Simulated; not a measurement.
Surface energy of the (21-33) surface of hcp Lu in its 1x1 cell, outermost plane spacing 0.16 Å in the ideal cut, worked from total energies, which count from the potentials' own zero.

All values below come from PBEsol, at the PBE geometry (plane waves to 420 eV, PAW).

Model: 22-atom slab, 9.9 Å thick at the start (thin: gaps and levels are the slab's own), 6x4x1 mesh, Fermi-Dirac 0.1 eV, dipole correction, single point; on the structure that PBE left under its start's symmetry; no spin, no spin-orbit, no U.

```csv
quantity,value
"slab, Lu22",-321442.5640 eV
"bulk cell, Lu2, on the slab's in-plane mesh",-29222.9422 eV
area of one face,59.922 Å²
```

Q: What surface energy follows, as the mean over the slab's two faces?

A: the slab holds N = 11 bulk cells, so E(slab) − N·E(bulk) = 9.800 eV. Divided by 2A = 119.84 Å² this is 81.8 meV/Å², and with 1 eV/Å² = 16.02 J/m², γ = 1.31 J/m².
